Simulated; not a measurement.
## SrCl2: energy against volume

SrCl2 (fluorite, Fm-3m, 27.469 Å³/atom at rest, cube axes along x, y and z) under an equal strain ε along all three axes. PBEsol in a plane-wave DFT program (PAW, default set), 420 eV, 8×8×8 Γ-centred mesh, Fermi-Dirac smearing 0.05 eV; ions are relaxed within the symmetry of each cell.

Here V stands for volume and E for E less E0.

| volume (Å³/atom) | E less E0 (meV/atom) | pressure (GPa) |
|---|---|---|
| 25.854 | 12.66 | 2.65 |
| 26.252 | 7.00 | 1.92 |
| 26.653 | 3.06 | 1.23 |
| 27.059 | 0.75 | 0.60 |
| 27.469 | 0.00 | 0.00 |
| 27.883 | 0.72 | -0.55 |
| 28.302 | 2.83 | -1.06 |
| 28.724 | 6.26 | -1.54 |
| 29.151 | 10.94 | -1.97 |
| 30.016 | ? | ? |

Problem. Using the third-order Birch-Murnaghan form, a cubic in V^(-2/3), estimate the missing E at V = 30.016 from the other rows, showing the fit.

Solution. With u = V^(-2/3) - 0.1099, the rows have u = 0.0044707, 0.0033118, 0.0021734, 0.0010495, -0.0000572, -0.0011472, -0.0022233, -0.0032805, -0.0043242. Least squares gives E = 0.003 + 74.6·u + 609345·u² + 1644951·u³. Residuals (row less fit): -0.003, 0.007, 0.000, -0.004, -0.001, 0.003, -0.001, 0.002, -0.001; standard error 0.004 (degrees of freedom: 5). Its minimum lies at u = -0.0000612, so V0 = (0.1098388)^(-3/2) = 27.47. There d²E/du² = 1218000, so B0 = (4/9) × 27.47^(-7/3) × 1218000 × 0.160218 = 38.1 GPa (the last factor turns the table's units into GPa). At the withheld row, u = -0.0063624, so E = 0.003 + 74.6 × (-0.0063624) + 609345 × (-0.0063624)² + 1644951 × (-0.0063624)³ = 23.771 meV/atom. The calculation gives 23.79 meV/atom, 0.019 meV/atom above the prediction (0.1 % of the range of E in the table). The row lies outside the fitted rows, so this is an extrapolation. The fitted rows scatter only by rounding.

Other structures, which can take over under pressure, weren't tried. Rows are the converged runs of the series near zero and its far end; series whose fitted rows scatter by over a few per cent of the range, as at a crossing or softening among them, aren't shown in this form.
